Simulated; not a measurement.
Worked calculations on one periodic cell of amorphous Si$_{24}$O$_{47}$: Si24O47, 71 atoms, volume 1014.2 Å³, made by a melt-quench on the CHGNet potential and relaxed with DFT. O atoms were pushed apart under 1.9 Å during the dynamics, to hinder bonds among them. It is a model cell: composition and starting density were chosen by hand, and all elements were melted together. Method: PBE, scalar-relativistic without spin-orbit coupling (plane waves to 420 eV, PAW). Sampling: a 2×2×2 Γ-centred mesh; Fermi-Dirac width 0.02 eV; no spin polarisation. Its volume was relaxed, its shape was held as a cube, and it stands at a mean pressure of -0.1 GPa with stress components up to 1.8 GPa; the relaxation ran on the zone centre alone. Its density went from a set 2.30 to 2.33 g/cm³. The cell is small and was quenched far faster than a real film, so it is one sample of the glass.

Task: Count formal charges (Si +4, O -2). What does the count lead one to expect at the Fermi level, and what does the calculation give?

Result: 24 × (+4) + 47 × (-2) = +2. 2 electrons are left on cation states, in cation-cation bonds, defect levels or the conduction band. On this mesh the highest filled and lowest empty level lie 1.62 eV apart; localised defect or tail levels set that (at the zone centre the more localised edge state sits most on one Si atom with neighbours O 1.76 Å, O 1.76 Å, O 1.77 Å), and the nearest spread-out levels lie 5.2 eV apart.

The cell was scaled and its atoms relaxed again at each volume (the zone centre alone): 922.9 Å³, 4.57 GPa; 953.3 Å³, 3.18 GPa; 1014.2 Å³, -0.09 GPa.

Task: Estimate the bulk modulus over this range from B = −dP/d ln V.

Result: Between the ends: −(-0.09 − 4.57) / ln(1014.2/922.9) = 49 GPa, a mean over the range at 0 K with the atoms relaxed.
